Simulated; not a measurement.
**CsPbBr3: response to strain**

The reference is CsPbBr$_{3}$ in the cubic perovskite structure (space group Pm-3m, No. 221; a = 5.770 Å).

Strains are applied to the cell and any free atomic positions relax.

Method: LDA (PAW; 420 eV plane waves; no spin-orbit coupling).

Notes on the quantities. energy relative to the base: free energy F; electron mass: degenerate bands, along [100].

```json
[
 {"variant": "base", "band gap": "1.17 eV", "energy relative to the base": "0 meV/atom", "electron mass": "0.066, 0.67, 0.67 mₑ (at R)", "shortest interatomic distance": "2.885 Å"},
 {"variant": "isotropic strain +0.60 %", "band gap": "1.25 eV", "energy relative to the base": "+1.0 meV/atom", "electron mass": "0.070, 0.69, 0.69 mₑ (at R)", "shortest interatomic distance": "2.902 Å"},
 {"variant": "isotropic strain +1.20 %", "band gap": "1.32 eV", "energy relative to the base": "+3.8 meV/atom", "electron mass": "0.073, 0.70, 0.70 mₑ (at R)", "shortest interatomic distance": "2.920 Å"},
 {"variant": "isotropic strain +1.80 %", "band gap": "1.40 eV", "energy relative to the base": "+8.3 meV/atom", "electron mass": "0.076, 0.72, 0.72 mₑ (at R)", "shortest interatomic distance": "2.937 Å"},
 {"variant": "isotropic strain +2.40 %", "band gap": "1.46 eV", "energy relative to the base": "+14 meV/atom", "electron mass": "0.079, 0.74, 0.74 mₑ (at R)", "shortest interatomic distance": "2.954 Å"},
 {"variant": "isotropic strain +3.00 %", "band gap": "1.53 eV", "energy relative to the base": "+22 meV/atom", "electron mass": "0.082, 0.76, 0.76 mₑ (at R)", "shortest interatomic distance": "2.972 Å"}
]
```

Spin-orbit coupling, missing from the scalar runs, can matter with Pb. Masses are band curvatures over ±0.01 Å⁻¹ around the edge. Stability against distortions was not tested. Many cubic perovskites are stable only at high temperature; tilts and polar distortions were not tested. This is not the structure that CsPbBr3 has at room temperature and ambient pressure.
